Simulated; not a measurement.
**Short convergence ladders for a (111) slab of Ag2S (cut from a parent of space group no. 225; 9 atoms in the cell)**

```yaml
crystal:
  lattice:
    - [4.39590, 0.00000, 0.00000]
    - [2.19795, 3.80696, 0.00000]
    - [0.00000, 0.00000, 22.97310]
  atoms:
    - { symbol: Ag, position: [0.33333, 0.33333, 0.38282] }
    - { symbol: Ag, position: [0.66667, 0.66667, 0.30470] }
    - { symbol: Ag, position: [0.66667, 0.66667, 0.53906] }
    - { symbol: Ag, position: [0.00000, 0.00000, 0.46094] }
    - { symbol: Ag, position: [0.00000, 0.00000, 0.69530] }
    - { symbol: Ag, position: [0.33333, 0.33333, 0.61718] }
    - { symbol: S, position: [0.00000, 0.00000, 0.34376] }
    - { symbol: S, position: [0.33333, 0.33333, 0.50000] }
    - { symbol: S, position: [0.66667, 0.66667, 0.65624] }
```

Base method: PBEsol, default PAW files made with PBE (plane waves).

Base settings: basis.ecutwfc = 30.9 Ry; kpoints.mp_grid.grid = 8 8 1; hamiltonian.xc = pbesol; hamiltonian.pseudopotentials = {kind: paw} (the program's default PAW files); scf.occupations.method = fermi_dirac; scf.occupations.width = 0.0073 Ry.

The count of work is k-points × plane waves × bands × iterations; it is no time. 

**The vacuum**

The mesh stays at the base's, so the ladder's end is converged at best in this setting alone.

Only quantities that move along the ladder and can be compared are tabulated.

```tsv
vacuum between outermost atoms (Å)	free energy less the last step's (meV/atom)	largest difference of a force vector from the last step's (eV/Å)	count of work / last
3.0	-34.90	0.434	0.31
4.0	-6.70	0.097	0.29
5.0	-1.11	0.013	0.36
6.0	-0.19	0.004	0.38
7.0	-0.03	0.001	0.41
8.0	0.00	0.001	0.43
10.0	0.00	0.000	0.49
12.0	0.00	0.000	0.54
14.0	0.00	0.000	0.59
17.0	0.00	0.000	0.67
20.0	0.00	0.000	0.74
25.0	0.00	0.000	0.87
30.0	0.00	0.000	1.0
```

Smallest vacuum between outermost atoms (Å) that holds the free energy within 0.5 meV/atom of the last step, with all finer ones: 6.0, at 0.38 of the last step's count of work; the step before is off by 1.1 meV/atom.

Smallest vacuum between outermost atoms (Å) that holds the forces within 0.01 eV/Å of the last step, with all finer ones: 6.0, at 0.38 of the last step's count of work; the step before is off by 0.013 eV/Å.

**The plane-wave cutoff**

The mesh stays at the base's, so the ladder's end is converged at best in this setting alone.

Only quantities that move along the ladder and can be compared are tabulated.

```tsv
basis.ecutwfc	free energy less the last step's (meV/atom)	largest difference of a force vector from the last step's (eV/Å)	count of work / last
15.4 Ry	4772.22	0.586	0.16
18.4 Ry	881.95	0.026	0.16
21.7 Ry	104.29	0.005	0.21
26.1 Ry	3.41	0.001	0.27
30.9 Ry	1.23	0.000	0.36
37.1 Ry	0.30	0.000	0.46
46.3 Ry	0.10	0.000	0.64
61.7 Ry	0.00	0.000	1.0
```

Coarsest basis.ecutwfc that holds the free energy within 5 meV/atom of the last step, with all finer ones: 26.1 Ry, at 0.27 of the last step's count of work; the step before is off by 100 meV/atom.

Coarsest basis.ecutwfc that holds the forces within 0.02 eV/Å of the last step, with all finer ones: 21.7 Ry, at 0.21 of the last step's count of work; the step before is off by 0.026 eV/Å.

On the base run: the starting cell comes from a database of computed structures (which also holds hypothetical and non-ambient phases and stackings), without a prior relaxation at this level. The slab is cut from that crystal, and its faces are unrelaxed. Its lattice was rescaled by up to half a per cent. Spin polarisation is off, though cut faces can carry moments; the slab shows no gap.

Keys are those of the program.
